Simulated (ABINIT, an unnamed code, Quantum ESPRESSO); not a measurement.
**Cs2O2 (Cmcm, 4 atoms in the cell) computed with different codes at matched settings**

Self-consistent single point without spin polarisation, at a second geometry (lattice scaled by 0.98). This cell has no O–O bonds, so it is not the real caesium peroxide but a hypothetical structure of the same composition. Its oxygen 2p shell is only partly filled, so a magnetic state, which was not tried, may lie lower. First geometry:

```xyz
4
Lattice="2.0487 -6.2575 0.0000 2.0487 6.2575 0.0000 0.0000 0.0000 4.4742" Properties=species:S:1:pos:R:3 pbc="T T T"
Cs     2.0487    -1.5651     3.3557
Cs     2.0487     1.5651     1.1186
O      2.0487    -4.7955     3.3557
O      2.0487     4.7955     1.1186
```

Shared settings, as the unnamed code writes them: kpoints.mp_grid.grid = 7 7 6; scf.occupations.method = fermi_dirac; scf.occupations.width = 0.1 eV. Potentials and cutoffs stand in the table.

```csv
code,model,ΔF from the first geometry (meV/atom),pressure (GPa),largest force (eV/Å),cutoff
Quantum ESPRESSO,"LDA (PZ), GBRV 1.5 ultrasoft (LDA) pseudopotentials",-48.4,-4.44,0.088,40 Ry
ABINIT,"LDA (PW92), PAW (JTH v2.0 LDA PAW)",-45.1,-4.52,0.082,24 Ha
unnamed code,"LDA (PW92), PAW files made with PBE",-47.4,-4.50,0.086,default
```

For ABINIT (by 0.4 GPa) the energy change implies a higher mean pressure, against the two pressures, than for the other programs: a sign of finite-basis (Pulay) stress.

Size of the force on each atom (eV/Å): Sizes of forces hide their directions.

```csv
code,Cs1,Cs2,O3,O4
Quantum ESPRESSO,0.025,0.025,0.088,0.088
ABINIT,0.028,0.028,0.082,0.082
unnamed code,0.027,0.027,0.086,0.086
```

No clean gap comes from Quantum ESPRESSO, ABINIT and the unnamed code: levels at the Fermi energy touch, overlap or are partly filled at this smearing.

The spread over the programs that give each value: ΔF from the first geometry within 3.3 meV/atom; pressure within 0.08 GPa; largest force within 0.006 eV/Å.

The unnamed code's pressure is given at a fixed set of plane waves, as the other plane-wave codes print theirs; with its correction for the finite basis it is -4.31 GPa. The same LDA comes in different parametrisations, which differ slightly.

The starting cell comes from a database of computed structures (which also holds hypothetical and non-ambient phases and stackings), without a prior relaxation at this level. Its lattice was rescaled by a random factor within 2.5 % of one. For this run, on top of that: lattice scaled by 0.98.

Keys are those of the unnamed code.
